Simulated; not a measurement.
Input and output of a self-consistent single point for Si3N4 (P6_3/m, 14 atoms in the cell) (unnamed code).

Computed with RPBE, PAW files made with PBE (plane waves; the unnamed code).

```yaml
crystal:
  lattice:
    - [7.73078, 0.00000, 0.00000]
    - [-3.86539, 6.69505, 0.00000]
    - [0.00000, 0.00000, 2.95343]
  atoms:
    - { symbol: Si, position: [0.23108, 0.82495, 0.75000] }
    - { symbol: Si, position: [0.76892, 0.17505, 0.25000] }
    - { symbol: Si, position: [0.40613, 0.23108, 0.25000] }
    - { symbol: Si, position: [0.59387, 0.76892, 0.75000] }
    - { symbol: Si, position: [0.17505, 0.40613, 0.75000] }
    - { symbol: Si, position: [0.82495, 0.59387, 0.25000] }
    - { symbol: N, position: [0.33333, 0.66667, 0.75000] }
    - { symbol: N, position: [0.66667, 0.33333, 0.25000] }
    - { symbol: N, position: [0.96919, 0.66985, 0.75000] }
    - { symbol: N, position: [0.03081, 0.33015, 0.25000] }
    - { symbol: N, position: [0.29934, 0.96919, 0.25000] }
    - { symbol: N, position: [0.70066, 0.03081, 0.75000] }
    - { symbol: N, position: [0.33015, 0.29934, 0.75000] }
    - { symbol: N, position: [0.66985, 0.70066, 0.25000] }
```

Reference input (self-consistent single point, DFT, PBE, plane waves, PAW files): basis.ecutwfc = 420 eV; kpoints.mp_grid.grid = 3 3 6; hamiltonian.xc = pbe; hamiltonian.pseudopotentials = {kind: paw} (the program's default PAW files); scf.occupations.method = fixed. This run's input differs from it in these lines:

Unnamed-code input:
```diff
@@ -26,3 +26,3 @@
 hamiltonian:
-  xc: pbe
+  xc: rpbe
   pseudopotentials: { paw: { folder: ./paw }, kind: paw }
```

The program printed (abridged):

```
SCF iter   1: F=—  HF=-6942.125828 eV  |F-HF|=—  |Δ(HF+E_count)|=         —  Δρ=1.46e-1  dr2=3.52e1  ethr=3.10e-3  ⟨swp⟩=5.0  Hψ=2166  notcnv=0  defer=123
all-band conjugate gradients solve this SCF's bands
preconditioner: auto → Resta (q_TF=auto, 2.360 Å⁻¹)
SCF iter   2: F=—  HF=-6931.943721 eV  |F-HF|=—  |Δ(HF+E_count)|=    1.02e1  Δρ=4.83e-2  dr2=2.02e0  ethr=3.10e-3  ⟨swp⟩=3.8  Hψ=1464  notcnv=0  defer=122
   [... lines left out ...]
SCF iter   6: F=—  HF=-6931.893299 eV  |F-HF|=—  |Δ(HF+E_count)|=   3.36e-4  Δρ=4.48e-4  dr2=3.44e-4  ethr=6.20e-6  ⟨swp⟩=2.3  Hψ=845  notcnv=0  defer=139
SCF iter   7: F=—  HF=-6931.893620 eV  |F-HF|=—  |Δ(HF+E_count)|=   3.21e-4  Δρ=9.12e-5  dr2=2.09e-5  ethr=5.38e-7  ⟨swp⟩=2.1  Hψ=830  notcnv=0  defer=139
SCF iter   8: F=—  HF=-6931.893290 eV  |F-HF|=—  |Δ(HF+E_count)|=   3.29e-4  Δρ=2.29e-5  dr2=8.56e-7  ethr=3.26e-8  ⟨swp⟩=2.9  Hψ=949  notcnv=0  defer=119
SCF iter   9: F=-6931.893294 eV  HF=-6931.893294 eV  |F-HF|=8.21e-8  |Δ(HF+E_count)|=   3.43e-6  Δρ=4.00e-6  dr2=2.51e-8  ethr=1.56e-10  ⟨swp⟩=18.5  Hψ=4091  notcnv=0
SCF 1 converged in 9 iterations: F = -6931.893294 eV  dr2 = 2.51e-8
Free energy (F): -6931.893294 eV
Internal energy: -6931.893294 eV  (E = F + TS)
E sigma→0 (E₀):  -6931.893294 eV
Fermi energy:    7.828431 eV
--- Forces (eV/Å), atoms counted from 1 ---
  atom   1  Si    -0.00594357    -0.00963258     0.00000000
  atom   2  Si     0.00594357     0.00963258    -0.00000000
  atom   3  Si     0.00537027    -0.00996357     0.00000000
  atom   4  Si    -0.00537027     0.00996357    -0.00000000
  atom   5  Si     0.01131384    -0.00033099     0.00000000
  atom   6  Si    -0.01131384     0.00033099     0.00000000
  atom   7  N      0.00000000     0.00000000     0.00000000
  atom   8  N     -0.00000000    -0.00000000    -0.00000000
  atom   9  N     -0.05356923     0.01445609    -0.00000000
   [... lines left out ...]
  atom  14  N     -0.01426527     0.05362036     0.00000000
--- Stress (GPa, compression-positive) ---
       -2.452352       0.000002      -0.000000
       -0.000002      -2.452352       0.000000
       -0.000000       0.000000      -2.991595
  P = ⅓ Tr σ = -2.6321 GPa (-26.321 kbar)
  The stress holds the Pulay correction. Without it, at fixed plane waves, as pw.x and ABINIT print it: P = -2.8337 GPa
```

The run converged in 9 iterations. Against the reference run the pressure goes from -6.13 to -2.63 GPa, the largest force stays at 0.055 eV/Å and the gap on the mesh goes from 4.137 to 4.226 eV.

The starting cell comes from a database of computed structures (which also holds hypothetical and non-ambient phases and stackings), without a prior relaxation at this level. Its lattice was rescaled by a random factor within 2.5 % of one. The unnamed code's pressure includes its estimate of the finite-basis (Pulay) stress.
